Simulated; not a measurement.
Take PtS$_{2}$ in the CdI2 type structure (space group P-3m1, No. 164; layered) as the base.

```
PtS2
1.0
    3.55961     0.00000     0.00000
   -1.77981     3.08271     0.00000
    0.00000     0.00000     4.38429
Pt S
1 2
Direct
  0.00000   0.00000   0.00000
  0.33333   0.66667   0.27114
  0.66667   0.33333   0.72886
```

The values are results of PBEsol-D3(BJ), spin-orbit coupling left out, not measurements. This level pulls the layers much too close together: c comes out far shorter than in real PtS$_{2}$, so the response to pressure is that of a collapsed layer spacing.

One change was made to it. Results:

The lattice parameter a drops by 0.051 Å to 3.509 Å; the c/a ratio shrinks by 0.056, from 1.232 to 1.176.

Problem. Which of these changes matches the shifts?
A. pressure 3 GPa
B. pressure 10 GPa
C. pressure 0.3 GPa

Solution. B, pressure 10 GPa. For comparison, the lattice parameter a in the other runs: pressure 3 GPa gives 3.544 Å; pressure 0.3 GPa gives 3.558 Å.

Load acts through the strain it causes; cell and atoms are relaxed under it. Whether these cells are dynamically stable was not tested. No other phases were tried under pressure. All final runs are without spin polarisation.
